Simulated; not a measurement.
## TaC: element substitutions

The reference is TaC in the rock salt structure (space group Fm-3m, No. 225; a = 4.476 Å).

Each row replaces one element on all its sites; cell and atoms are relaxed.

Method: PBE, PAW, cutoff 420 eV, no spin-orbit coupling.

Candidates:
(a) C → Be
(b) Ta → Nb
(c) Ta → W

Base values:

| Item | Value |
|---|---|
| Lattice parameter a | 4.476 Å |

Question: Order them by lattice parameter a, highest first.

Answer: (a) C → Be (4.803 Å), (b) Ta → Nb (4.485 Å), (c) Ta → W (4.380 Å)

No phonon test of stability was made. As relaxed here, TaBe is a hypothetical phase, not in the database extracts checked. For WC in this form, whether it has been made was not checked. The final runs are not spin-polarised. An odd electron count without spin: TaBe, TaC and NbC.
